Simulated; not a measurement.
Model: Si(111) 1x1 surface, 6 top atoms, 3 bilayers, bottom bilayer H-capped and fixed, every top atom capped by H; cell 11.5 x 6.6 Å; one H replaced by OH; about 7 Å thick over the host's atoms, 18 atoms held. Computed with PBE-D3(BJ) (plane waves to 420 eV, PAW). Sampling: 1x2x1 k points. The slab states were run without spin polarisation. No Hubbard U. Slab thickness, cell and mesh are as stated and are not converged limits. All energies are electronic energies at 0 K, without vibrations. Each state was relaxed from one prepared geometry.

End state of this step: the surface fragment of TiCl4 exchanges a second ligand with a neighbouring Si-H group. Atoms near the product:

| atom | x (Å) | y (Å) | z (Å) |
|---|---|---|---|
| H(14) | 0.047 | 0.066 | 11.048 |
| H(15) | 0.638 | 1.807 | 13.360 |
| H(46) | -1.889 | 3.316 | 11.068 |
| Ti(a0) | 3.374 | 3.364 | 11.762 |
| Cl(a2) | -0.657 | 1.909 | 13.436 |
| Cl(a3) | 2.544 | 5.083 | 12.820 |
| Cl(a4) | 2.962 | 1.616 | 13.040 |

What energy does it take to move HCl into the gas, one a cell, with the surface relaxed behind it, and what are its closest contacts before it leaves?

0.22 eV. Its closest contacts to the rest of the cell: H(15)...Cl(a4) 2.35 Å, H(15)...H(14) 2.95 Å, Cl(a2)...H(46) 3.02 Å.
